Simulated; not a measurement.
Base system: ZrS2 in the CdI2 type structure (space group P-3m1, No. 164; a = 3.6348 Å, c = 5.7197 Å; layered, stacked along the Cartesian z axis). Axes: x lies along a and z along c of the hexagonal cell.

One thing is altered: the cell is compressed by 0.89 % along x with no lateral relaxation, atoms relaxed at fixed cell.

Levels (PAW): PBE-D3(BJ) (420 eV, without spin-orbit coupling); PBE+SOC (420 eV, spin-orbit coupling included).

The geometry is relaxed with PBE-D3(BJ).

| Item | Value |
|---|---|
| PBE-D3(BJ) lowest conduction level above the VBM at special points | M₂ 0.60 eV; L₂ 0.63 eV; V₂ 0.83 eV; Y₂ 0.84 eV |
| PBE-D3(BJ) valence-band top at Γ | 0.00, -0.19, -0.24 eV |
| PBE-D3(BJ) width of the top valence band | 2.00 eV |

With PBE+SOC at the same geometry, the lowest conduction level above the VBM at special points goes from M₂ 0.60 eV; L₂ 0.63 eV; V₂ 0.83 eV; Y₂ 0.84 eV to M₂ 0.59 eV; L₂ 0.62 eV; V₂ 0.82 eV; Y₂ 0.83 eV; the valence-band top at Γ (three highest Kramers pairs, from the VBM) becomes 0.00, -0.18, -0.29 eV (PBE-D3(BJ): 0.00, -0.19, -0.24 eV); the width of the top valence band stays essentially unchanged (2.00 eV against 2.01 eV).

Single points use the geometry relaxed with PBE-D3(BJ). The spin-orbit shifts are approximate. The levels and masses belong to the bands next to the band gap. The cells carry an imposed strain or load. Stability against distortions was not tested. Labels are those of the standard path for the strained cell's own space group, C2/m, not those of the hexagonal cell: M₂, at (0, -1/2, -1/2), is an L point of the hexagonal zone.
